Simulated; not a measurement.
**fcc Al (1 1 0) on cubic ZrO2 (1 1 0) (film strained to the substrate, faces as cut)**

A periodic stack without vacuum, fcc Al (1 1 0) on cubic ZrO2 (1 1 0) (film strained to the substrate, faces as cut): substrate slab O32Zr16, film Al24, surface cells [[0, 2], [-1, 0]] and [[-1, 2], [-1, -1]], film strained by +3.3 and +3.3 %, faces OZr/OZr and Al/Al as cut (like faces can put a slab off its formula).

The start was prepared with a machine-learned potential, and the result is one local minimum, with the in-plane cell held and forces under 0.04 eV/Å; the film can end far from its bulk form. The oxide was cut from cubic ZrO2, but its oxygen atoms have moved off their cubic sites, in the middle of the slab too.

Calculation: PBE (plane waves to 420 eV, PAW). No spin–orbit coupling; the runs are not spin-polarised; PBE gaps are too small against experiment. Its k-point mesh 4×5×1, Fermi–Dirac width 0.05 eV.

| Item | Result |
|---|---|
| interface area | 37.0 Å² |
| period | 27.62 Å |
| gaps between the outermost planes at the two interfaces | 1.71 and 1.59 Å |
| Al–Zr contacts across the interfaces within 1.22 times the sum of covalent radii | 9, mean 3.26 Å |
| Al–O contacts across the interfaces within 1.22 times the sum of covalent radii | 3, mean 1.81 Å |

```xyz
72
Lattice="7.2345 -0.0001 -0.0984 0.0000 5.1160 -0.0093 1.1289 0.3756 27.6077" Properties=species:S:1:pos:R:3 pbc="T T T"
O      4.4799     3.8695     3.0397
O      1.4084     4.0120     2.5756
O      6.4450     3.9964     1.2185
O      3.5775     4.3646     0.5901
O      6.3407     1.6880     0.3300
O      2.8106     1.8381     1.2393
O      4.9905     1.3167     2.6900
O      0.7573     1.4323     2.8359
O      0.8140     3.6370     6.7840
O      4.9394     3.7439     6.3161
O      2.7532     3.4893     5.0525
O      6.7203     3.5974     4.3733
O      3.0166     1.0620     4.3936
O      6.3304     1.0881     4.8969
O      1.2554     1.0366     6.3642
O      4.4351     1.2128     6.7045
O      4.4756     4.1085    10.5238
O      1.1388     4.1806     9.9576
O      6.1991     3.8959     8.5978
O      3.0588     3.8806     8.2226
O      6.6595     1.3085     8.2071
O      2.6704     1.4076     8.7342
O      4.8524     1.5029    10.1199
O      0.7816     1.5206    10.6159
O      0.8355     3.7371    14.2015
O      4.6993     3.7891    13.7421
O      2.5670     3.8035    12.2340
O      6.6299     3.8855    11.9205
O      3.0455     1.2513    12.1829
O      6.1338     1.3436    12.4642
O      1.0963     1.0765    13.9640
O      4.3577     0.9625    14.7613
Zr     2.9521     5.3295     2.4691
Zr     6.5638     5.0185     2.9389
Zr     4.7446     2.7473     1.1931
Zr     0.8850     2.7008     1.0100
Zr     6.5370     5.0614     6.6318
Zr     2.8962     4.9225     6.4745
Zr     1.0991     2.3331     4.7826
Zr     4.6711     2.4470     4.6582
Zr     2.8068     5.2940    10.3787
Zr     6.4403     5.1920    10.2501
Zr     4.6245     2.5204     8.3128
Zr     1.0379     2.6630     8.6129
Zr     6.3852     4.9937    13.8733
Zr     2.7400     4.9537    13.9805
Zr     0.9495     2.4723    12.5278
Zr     4.5869     2.7220    12.0373
Al     6.9747     2.4104    17.8289
Al     2.2212     0.7555    17.9034
Al     4.5834     4.0507    17.9024
Al     6.9907     4.9639    16.7884
Al     2.1485     3.3296    16.6883
Al     4.5406     1.4615    16.4694
Al     4.6589     4.1376    20.7600
Al     7.0530     2.4454    20.6842
Al     2.2381     0.7518    20.7639
Al     4.6177     1.5477    19.3742
Al     7.0174     4.9985    19.4338
Al     2.2300     3.3128    19.4426
Al     2.2747     0.7512    23.5642
Al     4.6578     4.2154    23.5485
Al     7.0952     2.4236    23.4412
Al     2.2589     3.2991    22.2499
Al     4.6507     1.5894    22.1909
Al     7.0730     5.0136    22.2042
Al     7.1872     2.2102    26.1414
Al     2.3021     0.7190    26.2609
Al     4.6834     4.5210    26.3794
Al     7.1286     4.8485    25.0139
Al     2.3352     3.2970    25.2422
Al     4.6886     1.7900    25.0754
```
